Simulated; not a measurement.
The program is run on a (001) slab of Ni3Si (cut from a parent of space group no. 221; 12 atoms in the cell), and the run fails. The aim is a self-consistent single point with DFT, PBE, plane waves, PAW files.

Cell that was meant: a = 3.5451 Å, b = 3.5451 Å, c = 20.7750 Å, α = 90.00°, β = 90.00°, γ = 90.00°.

Part of the input:

Input:
```yaml
  axis: 3
  dipole_correction: true
scf:
  occupations: { method: fixed }
output:
  forces: true
  eigenvalues: true
```

Output (repeated stretches shortened):

```
SCF iter   1: F=—  HF=-54472.342631 eV  |F-HF|=—  |Δ(HF+E_count)|=         —  Δρ=9.66e-2  dr2=4.93e1  ethr=3.10e-3  p=0.000 e·Å  D=2.40e-6 V/Å  ΔV_dip=-0.00 eV  dr2_dipole=9.55e0  V_vac-E_F(+/−)=8.72/8.72 eV  ⟨swp⟩=5.1  Hψ=4054  notcnv=0  defer=149
all-band conjugate gradients solve this SCF's bands
efield: sawtooth ramp at fractional position 0.9500 (placed from the atoms, in the widest stretch of the axis that holds none …
   [... lines left out ...]
WARN: efield: at this solve's end the planar-averaged density reaches 7.07e-5 e/Å³ inside the ramp window [0.9019, 0.0981] (bound 1e-5 e/Å³), and -1.63e-5 e/Å³ …
Error: did not converge after 100 iterations: dr2 = 3.45e-2 (threshold 1.00e-7), under the density mixer `broyden`, the choice of which `scf.mixing.algorithm: auto` left to the run (type `scf.mixing.algorithm: broyden` to keep it); at k-index 0, counted from 0 in this SCF's own list of k-points, the highest band that the last eigensolve's fill by count filled, 6.410801 eV, and the lowest that it left empty, 6.410801 eV, lay 1.492e-13 eV apart, the closest at any k-point: where those lie closer than the levels still move from one iteration to the next, and no symmetry of the run holds them equal, such a fill need not settle, and opposed starting moments at zero total moment, or [...]
```

### Question
Diagnose the run.

### Answer
The fault is fixed (insulator-type) occupations in a metal. Fixed occupations assume a gap. Where bands overlap, the filling has to be decided k-point by k-point from a Fermi level. To fix it, use a smearing (or tetrahedra) with enough empty bands. The run ended unconverged after 100 iterations.

An input that runs soundly differs in these lines (not the only fix; some lines may just follow from the change or write a value another way):
```diff
-  occupations: { method: fixed }
+  occupations: { method: gaussian, width: 0.1 eV }
```

With that input, the run converged in 19 iterations: free energy E − TS (on the zero of these files) -54466.5082 eV; Fermi level (on the code's own zero) 6.29 eV; largest force (vector length) 0.940 eV/Å (DFT, PBE, plane waves, PAW files).

On the sound input: the starting cell has typed, rounded lattice constants, without a prior relaxation at this level. The slab is cut from that crystal, and its faces are unrelaxed. Its lattice was rescaled in the plane by a random factor within 2.5 % of one. Spin polarisation is off.
